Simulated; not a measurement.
This input is the reference run, GaAs in the zinc blende structure (space group F-43m, No. 216), computed with an electronic-structure code, PBE, PAW, cutoff 420 eV, spin-orbit coupling left out:

Input:
```yaml
crystal:
  lattice:
    - [0, 2.8727886121, 2.8727886121]
    - [2.8727886121, 0, 2.8727886121]
    - [2.8727886121, 2.8727886121, 0]
  atoms:
    - { symbol: Ga, position: [0, 0, 0] }
    - { symbol: As, position: [0.25, 0.25, 0.25] }
basis: { ecutwfc: 420, ecutrho_ratio: 4, xc_grid: 2, fft_grid_basis: typed }
kpoints: { mp_grid: { grid: [10, 10, 10] } }
hamiltonian:
  xc: pbe
  dispersion: none
  pseudopotentials: { kind: paw }
scf: { occupations: { method: fermi_dirac, width: 0.05 }, convergence: { dr2_threshold: 0.0000000002 } }
output: { forces: true, stress: true }
checkpoint: { write: state.ck, write_every: 1000 }
```

### Question
Write the input for this change: biaxial strain −0.42 %, plane normal [111], relaxed out of plane (Cartesian); in-plane vectors clamped, the third vector and the atoms free.

### Answer
Input:
```yaml
crystal:
  lattice:
    - [4.0456731233, 0, 0]
    - [2.0228365616, 3.5036557002, 0]
    - [2.0228365616, -1.1678852334, 3.3241766992]
  atoms:
    - { symbol: Ga, position: [0, 0, 0] }
    - { symbol: As, position: [0.5, 0.25, 0.75] }
basis: { ecutwfc: 420, ecutrho_ratio: 4, xc_grid: 2, fft_grid_basis: typed }
kpoints: { mp_grid: { grid: [10, 10, 10] } }
hamiltonian:
  xc: pbe
  dispersion: none
  pseudopotentials: { kind: paw }
scf: { occupations: { method: fermi_dirac, width: 0.05 } }
relax: { f_tol: 0.005, max_steps: 50, cell: { stress_tol: 0.01, fix: [a, b, gamma] } }
output: { forces: true, stress: true }
checkpoint: { write: state.ck, write_every: 1000 }
```
This is the input that was run; other choices of cell and start would serve too.

Whether these cells are dynamically stable was not tested.
